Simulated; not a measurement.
BaSnO3 under load (space group R-3m), the program with PBEsol with spin-orbit coupling, rigid bands. Condition of this run: uniaxial stress along [111] of 2 GPa (compression positive) (the target of the relaxation). Band gap 0.90 eV, N_c = 1.74e18 cm⁻³ and N_v = 2.53e20 cm⁻³ at 300 K, conductivity masses of 0.173 mₑ (electrons) and 1.91 mₑ (holes). Take k_BT = 0.02585 eV.

Q: What built-in voltage has an abrupt junction with N_A = 1e17 and N_D = 1e17 cm⁻³, all dopants ionised?

A: V_bi = E_g/e − (k_BT/e) ln(N_c N_v/(N_A N_D)) = 0.90 − 0.02585 × 10.69 = 0.62 V, for the computed gap.

Q: What thermal injection velocity √(2k_BT/πm) limits a ballistic channel?

A: 1.29e7 cm/s for electrons and 3.89e6 cm/s for holes, a ratio of √(m_h/m_e) = 3.32, for dilute carriers.

Q: Find the intrinsic carrier density and the intrinsic Fermi level.

A: n_i = √(N_c N_v) exp(−E_g/2k_BT) = 2.10e19 × exp(−17.41) = 5.8e11 cm⁻³. The level lies (k_BT/2) ln(N_v/N_c) = 64 meV from mid-gap (positive towards the conduction band). Each 0.1 eV added to the gap lowers n_i by a factor of 6.9.

Rigid bands with the computed gap, which PBEsol puts far too low for BaSnO3: the real material has a much higher built-in voltage and an intrinsic density lower by many orders of magnitude. Masses take one relaxation time for all states.
